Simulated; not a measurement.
Results of PBE-D3(BJ) (PAW) for 1T (CdI2-type) TiBr2 (cell taken from a computed entry).

Run with plane-wave cutoff 500 eV, spin-polarised start, scalar-relativistic PAW data made under PBE.

Computed at the level's own relaxed cell.

Task: Estimate the equilibrium volume per atom, lattice parameter a and lattice parameter c that the calculation returns.

Result: 
- equilibrium volume per atom = 22.65 Å³/atom
- lattice parameter a = 3.453 Å
- lattice parameter c = 6.582 Å

Note: the magnetic order was assumed, not searched for or taken from measurement; the relaxation could not lower the start's symmetry, so the cell can be a saddle point above a distorted one.

The result took very roughly 7 core-minutes.
